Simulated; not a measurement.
Start of a relaxation of BP-ML on ZnO-ML (BP-ML is planar boron phosphide; with O/Zn of the lower layer towards B/P of the upper; ZnO-ML and BP-ML a predicted or substrate-bound sheet, here free; layers strained to one cell):

```yaml
crystal:
  lattice:
    - [3.27111, 0.00000, 0.00000]
    - [-1.63556, 2.83287, 0.00000]
    - [0.00000, 0.00000, 21.35000]
  atoms:
    - { symbol: Zn, position: [0.33333, 0.66667, 0.42155] }
    - { symbol: O, position: [0.66667, 0.33333, 0.42155] }
    - { symbol: B, position: [0.33333, 0.66667, 0.57845] }
    - { symbol: P, position: [0.00000, 0.00000, 0.57845] }
```

Level of theory: PBE (plane waves to 420 eV, PAW). Scalar-relativistic, without spin–orbit coupling. Its k-point mesh 12×12×1, Fermi–Dirac width 0.01 eV. A dipole correction is on.

Without a dispersion term the force test is met over a range of spacings. Held fixed: the whole cell; free forces relaxed under 0.012 eV/Å.

What does it relax into, and how much energy is released?

The energy falls by 0.016 eV, and the end has space group P3m1, which the start had and the run cannot lower; the largest move of an atom within the cell is 0.294 Å (O2).

```yaml
crystal:
  lattice:
    - [3.27111, 0.00000, 0.00000]
    - [-1.63556, 2.83287, 0.00000]
    - [0.00000, 0.00000, 21.35000]
  atoms:
    - { symbol: Zn, position: [0.33333, 0.66667, 0.40807] }
    - { symbol: O, position: [0.66667, 0.33333, 0.40779] }
    - { symbol: B, position: [0.33333, 0.66667, 0.59212] }
    - { symbol: P, position: [0.00000, 0.00000, 0.59201] }
```
